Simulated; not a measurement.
## TiSi2: response to strain

The reference is TiSi$_{2}$ (space group Fddd, No. 70; a = 4.806 Å, b = 8.265 Å, c = 8.565 Å). Axes: x, y, z lie along a, b, c of the conventional cell.

Strains are applied to the cell and any free atomic positions relax; under biaxial strain the out-of-plane vector relaxes too; under stress the whole cell relaxes.

Level of theory: PBE, PAW, cutoff 420 eV, no spin-orbit coupling.

Notes on the quantities. energy relative to the base: free energy F.

```csv
case,energy relative to the base,volume per atom,space group
base,0 meV/atom,14.18 Å³,Fddd (No. 70)
"biaxial strain −2.91 %, plane normal [001], relaxed out of plane",+27 meV/atom,13.47 Å³,Fddd (No. 70)
"biaxial strain −0.52 %, plane normal [001], relaxed out of plane",+0.8 meV/atom,14.05 Å³,Fddd (No. 70)
isotropic strain −5.29 %,___,12.04 Å³,Fddd (No. 70)
isotropic strain −2.69 %,___,13.06 Å³,Fddd (No. 70)
uniaxial strain ε_yy = −1.61 %,___,13.95 Å³,Fddd (No. 70)
uniaxial strain ε_zz = −0.66 %,+0.7 meV/atom,14.08 Å³,Fddd (No. 70)
uniaxial strain ε_zz = +1.07 %,+2.0 meV/atom,14.33 Å³,Fddd (No. 70)
tensor shear ε_xz = +3.30 %,+20 meV/atom,14.16 Å³,C2/c (No. 15)
"uniaxial stress, 2 GPa tension along x",+0.6 meV/atom,14.25 Å³,Fddd (No. 70)
```

Q: Some entries are withheld; estimate them.

A: 
- isotropic strain −5.29 %, energy relative to the base: +191 meV/atom
- isotropic strain −2.69 %, energy relative to the base: +45 meV/atom
- uniaxial strain ε_yy = −1.61 %, energy relative to the base: +3.9 meV/atom

Without a gap, meshes like the base's 13×13×13 leave anisotropic stresses uncertain by several tenths of a GPa, and small strain energies with them. Stability under load was not tested beyond the relaxation. All final runs are without spin polarisation.
